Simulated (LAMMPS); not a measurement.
Symmetric tilt boundaries about [111] in Cu (fcc) at 0 K, each the lowest of many starting structures.

Level of theory: classical force field (static), pair style eam, the elements' _u3.eam files (universal-3 set of Foiles, Baskes and Daw); code LAMMPS.

```csv
rotation (°),energy,Σ,excess volume,plane
13.2,0.583 J/m²,57,0.17 Å,(7-81)
21.8,0.751 J/m²,21,0.23 Å,(4-51)
27.8,0.854 J/m²,13,0.16 Å,(52-7)
32.2,0.867 J/m²,39,0.24 Å,(5-72)
38.2,0.818 J/m²,7,0.12 Å,(41-5)
50.6,0.826 J/m²,37,0.14 Å,(10 1 -11)
```
